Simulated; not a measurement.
Data:

```xyz
3
Lattice="3.4892 0.0000 0.0000 -1.7446 3.0217 0.0000 0.0000 0.0000 5.9813" Properties=species:S:1:pos:R:3 pbc="T T T"
Ti     0.0000     0.0000     0.0000
Se     0.0000     2.0145     1.5381
Se     1.7446     1.0072     4.4432
```

No spin polarisation.

The values are results of r2SCAN+rVV10, PAW, 500 eV (no spin-orbit coupling), not measurements. Γ-centred 19×19×10 mesh, Fermi–Dirac width 0.1 eV.

Question: What is the computed band gap?

Answer: Zero.

Question: What is the computed pressure (mean of the normal stresses, compression positive)?

Answer: 2.1 GPa.

The cells carry an imposed strain or load. Stability against distortions was not tested. All final runs are without spin polarisation. The cell was made from TiSe2 in the CdI2 type structure (space group P-3m1, No. 164; layered, stacked along the Cartesian z axis) by this change: isotropic strain −1.48 %. A zero or small gap of TiSe2 can be the functional's error rather than a property of the material.
